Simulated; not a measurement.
An input for Hf-slab alone, frozen as in the stack:

Input:
```yaml
crystal:
  lattice:
    - [3.28228097, 0.0, 0.0]
    - [-1.641140485, 2.842538702, 0.0]
    - [0.0, 0.0, 31.74]
  atoms:
    - { symbol: Hf, position: [0.333333333, 0.666666667, 0.470699116] }
    - { symbol: Hf, position: [0.666666667, 0.333333333, 0.546100381] }
    - { symbol: Hf, position: [0.333333333, 0.666666667, 0.626834578] }
    - { symbol: Hf, position: [0.666666667, 0.333333333, 0.699638615] }
  symmetry: { detect: true }
basis:
  ecutwfc: 500
  ecutrho_ratio: 4
  xc_grid: 4
kpoints:
  mp_grid: { grid: [15, 15, 1] }
hamiltonian:
  xc: r2scan
  dispersion: none
  pseudopotentials: { kind: paw }
scf:
  n_extra_bands: 21
  occupations: { method: fermi_dirac, width: 0.05 }
  convergence: { dr2_threshold: 0.000000001 }
output:
  eigenvalues: true
efield:
  axis: 3
  dipole_correction: true
```

Computed with r2SCAN (plane waves to 500 eV, PAW). Spin–orbit coupling is left out. Its k-point mesh 15×15×1, Fermi–Dirac width 0.05 eV. A dipole correction is on.

**Question.** What does the end of the output print (band table and long remarks left out, numbers rounded to eight decimals)?

**Answer.** 
```
SCF converged after 18 iterations
an eigenvalue changed by more than its tolerance at an iteration that met the thresholds in force, so the SCF went on 2 times, its first undamped step at …
Free energy (F): -62929.957848 eV
Harris-Foulkes:  -62929.957848 eV  (|F-HF|=7.28e-10)
Internal energy: -62929.914076 eV  (E = F + TS)
E sigma→0 (E₀):  -62929.935962 eV
Entropy (-TS):   -0.043772 eV (-10.943 meV/atom)
Fermi energy:    3.027744 eV
Dipole field:    D = 0.001691 V/Å  (p = 0.002768 e·Å, saw-weighted, corrected)
Work function:   Φ+ = 4.3798 eV   Φ− = 4.4335 eV
Levels:          The Fermi level and band energies are counted from a zero that moves with the ramp; work functions are not
--- Per-component energies (eV) ---
  E_band       = -1675.916885
  E_kinetic    = 1690.593410
  E_local      = -292687.865748  (includes V_loc(G=0)·N_el)
  E_nonlocal   = -4995.943288
  E_hartree    = 144870.520046
  E_xc         = -1129.178647
  E_vxc        = -1167.617228  (∫ρ·V_xc dr)
  E_paw        = -27807.001462  (= ΣΔE_a)
  E_vpaw       = 5685.822034  (= ΣTr[D̂ρ^β])
  E_aug_tail   = -0.000004  (compensation charges beyond the density's cutoff)
  E_vtau       = 58.064660  (kinetic-family band-sum trace: ∫τ·v_τ [+ j·A + Jᵃ·Aᵃ] dr)
  E_efield     = 0.000002  (sawtooth field / dipole correction)
  E_vefield    = -0.003620  (∫n·V_field dr)
  E_ewald      = 117127.675527
  E_core_change = 1.286087  (= ΣΔE_core)
  E_smearing   = -0.043772  (= −TS)
  E_closure    = 0.000000  (closes the sum)
  Σ components = -62929.957848   (vs F -62929.957848, Δ=0.00e0)
```

Cost: around 100 core-seconds (rough).
